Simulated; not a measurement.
Consider the following.

```xyz
4
Lattice="3.1509 0.0000 0.0000 1.5755 2.7288 0.0000 0.0000 0.0000 4.9995" Properties=species:S:1:pos:R:3 pbc="T T T"
Al     3.1509     1.8192     0.0213
Al     1.5755     0.9096     2.5211
N      3.1509     1.8192     3.1044
N      1.5755     0.9096     0.6046
```

No spin polarisation.

Method: PBE (plane waves to 420 eV, PAW, scalar-relativistic without spin-orbit coupling). Γ-centred 12×12×7 mesh, Fermi–Dirac width 0.05 eV.

Task: Predict the gap character.

Result: Direct at Γ.

Task: What width of the top valence band does the calculation give?

Result: 2.38 eV.

The cells carry an imposed strain or load. Whether these cells are dynamically stable was not tested. The cell was made from AlN in the wurtzite structure (space group P6_3mc, No. 186) by this change: biaxial strain +0.66 %, plane normal [001], relaxed out of plane.

The program is a first-principles code.
